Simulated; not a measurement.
Consider TiC in the rock salt structure (space group Fm-3m, No. 225; a = 4.3330 Å; relaxed with 0.1 eV smearing). Axes: x, y, z lie along the cube axes.

Calculations: PBE, PAW, 420 eV (without spin-orbit coupling).

One change was made to it. Results:

The energy increases by 14 meV/atom; the pressure goes from zero to -9.9 GPa; the band gap is still zero.

Q: Which change produced these results?
A. isotropic strain +1.45 %
B. isotropic strain −1.24 %
C. isotropic strain −5.76 %
D. isotropic strain +5.04 %
E. biaxial strain −1.78 %, plane normal [111]

A: A, isotropic strain +1.45 %. For comparison, the energy relative to the base in the other runs: biaxial strain −1.78 %, plane normal [111] gives +11 meV/atom; isotropic strain +5.04 % gives +156 meV/atom; isotropic strain −5.76 % gives +0.283 eV/atom; isotropic strain −1.24 % gives +11 meV/atom.

No symmetry-breaking start was tried, so stability is untested. Run without spin polarisation: TiC.
